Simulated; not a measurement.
**KNbO3: response to strain**

Start from KNbO₃ in the cubic perovskite structure (space group Pm-3m, No. 221; a = 3.986 Å). Axes: x, y, z lie along the cube axes.

Strains are applied to the cell and any free atomic positions relax.

Method: PBEsol, scalar-relativistic without spin-orbit coupling.

Candidates:
(a) uniaxial strain ε_zz = −0.75 %
(b) uniaxial strain ε_yy = −5.80 %
(c) uniaxial strain ε_xx = −1.06 %

Notes on the quantities. energy relative to the base: free energy F.

Order them by energy relative to the base, highest first.

(b) uniaxial strain ε_yy = −5.80 % (+69 meV/atom), (c) uniaxial strain ε_xx = −1.06 % (+2.0 meV/atom), (a) uniaxial strain ε_zz = −0.75 % (+1.0 meV/atom)

Stability against distortions was not tested. Many cubic perovskites are stable only at high temperature; tilts and polar distortions were not tested. This is not the structure that KNbO3 has at room temperature and ambient pressure.
